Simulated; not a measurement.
Start from As (space group Cmce, No. 64; a = 3.656 Å, b = 11.127 Å, c = 4.627 Å; layered, stacked along the Cartesian y axis).

Method: r2SCAN+rVV10, PAW, 500 eV (no SOC).

For the base:

| Quantity | Result |
|---|---|
| Volume per atom | 23.53 Å³ |

Now apply this change: the layers are restacked (one layer a cell, next layer shifted by [0, 1/2], start Cccm; a/√3 is a third of the long diagonal of a hexagonal layer's cell, and shifts in brackets are in units of the in-plane vectors) and relaxed.

Starting cell:

```
CELL_PARAMETERS angstrom
     -3.65580     0.00000     0.00000
      0.00000    -4.62748     0.00000
      0.00000     2.31374     5.56367
ATOMIC_POSITIONS crystal
  As 0.00000 0.06980 0.00000
  As 0.50000 0.43020 0.00000
  As 0.50000 0.78437 0.42913
  As 0.00000 0.14476 0.42913
```

Question: Predict the new volume per atom, energy relative to the base and gap between layers.

Answer: The volume per atom grows by 0.27 Å³, from 23.53 Å³ to 23.80 Å³; the energy rises by 0.01 eV/atom (to 0.01 eV only: unlike meshes or grids); the gap between layers is 3.28 Å.

Stability against distortions was not tested. This is not the structure that As has at room temperature and ambient pressure.
